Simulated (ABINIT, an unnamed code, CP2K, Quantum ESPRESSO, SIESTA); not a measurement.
One structure in several programs: BeO (P6_3mc, 4 atoms in the cell)

Relaxation of cell and atoms.

```xyz
4
Lattice="2.6673 0.0000 0.0000 -1.3337 2.3100 0.0000 0.0000 0.0000 4.3323" Properties=species:S:1:pos:R:3 pbc="T T T"
Be     0.0000     1.5400     0.0007
Be     1.3337     0.7700     2.1668
O      0.0000     1.5400     1.6347
O      1.3337     0.7700     3.8009
```

Shared settings, as the unnamed code writes them: kpoints.mp_grid.grid = 7 7 4; scf.occupations.method = fixed. Potentials and cutoffs stand in the table.

```json
[
 {"code": "SIESTA", "model": "GGA PBE, numerical atomic orbitals TZP, PseudoDojo PBE standard norm-conserving potentials (rewritten from UPF to PSML)", "final volume (Å³/atom)": "6.95", "gap on the mesh (eV)": "7.518", "cutoff": "grid 400 Ry"},
 {"code": "unnamed code", "model": "PBE, default PAW files", "final volume (Å³/atom)": "7.01", "gap on the mesh (eV)": "7.453", "cutoff": "default"},
 {"code": "ABINIT", "model": "PBE, norm-conserving pseudopotentials (PseudoDojo nc-sr-05 PBE standard)", "final volume (Å³/atom)": "7.00", "gap on the mesh (eV)": "7.531", "cutoff": "44 Ha"},
 {"code": "Quantum ESPRESSO", "model": "PBE, GBRV 1.5 ultrasoft (PBE) pseudopotentials", "final volume (Å³/atom)": "7.01", "gap on the mesh (eV)": "7.491", "cutoff": "40 Ry"},
 {"code": "CP2K", "model": "PBE, GPW, DZVP-MOLOPT-SR-GTH basis, GTH-PBE potentials (GTH_POTENTIALS)", "final volume (Å³/atom)": "7.07", "gap on the mesh (eV)": "7.342", "cutoff": "grid 600 Ry"}
]
```

Gaps are read on the mesh.

The spread over the programs that give each value: final volume within 0.12 Å³/atom; gap on the mesh within 0.189 eV.

SIESTA and CP2K use small atom-centred bases, whose incompleteness enters pressures, forces and empty levels differently from a plane-wave cutoff. The programs treat the finite-basis stress differently while the cell relaxes: the unnamed code adds an estimate of it, ABINIT smooths its cutoff (ecutsm).

The starting cell comes from a database of computed structures (which also holds hypothetical and non-ambient phases and stackings), without a prior relaxation at this level. Its lattice was rescaled by a random factor within 2.5 % of one.

Left out of this page: GPAW (not drawn, or without a comparable value).

Keys are those of the unnamed code.
